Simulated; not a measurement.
Start from Nb in the bcc (W type) structure (space group Im-3m, No. 229; a = 3.248 Å; relaxed with 0.1 eV smearing). Axes: x, y, z lie along the cube axes.

Level of theory: LDA, spin-orbit coupling left out.

Strains are applied to the cell and any free atomic positions relax.

One change was made to it. Results:

The energy is nearly the same; the shortest interatomic distance shrinks by 0.005 Å (2.813 Å → 2.808 Å).

### Question
Which change produced these results?
A) tensor shear ε_xy = +1.71 %
B) tensor shear ε_xy = +1.43 %
C) tensor shear ε_xy = +0.86 %
D) tensor shear ε_xy = +0.29 %
E) tensor shear ε_xy = +1.14 %

### Answer
D, tensor shear ε_xy = +0.29 %. For comparison, the shortest interatomic distance in the other runs: tensor shear ε_xy = +1.43 % gives 2.786 Å; tensor shear ε_xy = +0.86 % gives 2.797 Å; tensor shear ε_xy = +1.71 % gives 2.781 Å; tensor shear ε_xy = +1.14 % gives 2.792 Å.

Whether these cells are dynamically stable was not tested. All final runs are without spin polarisation.
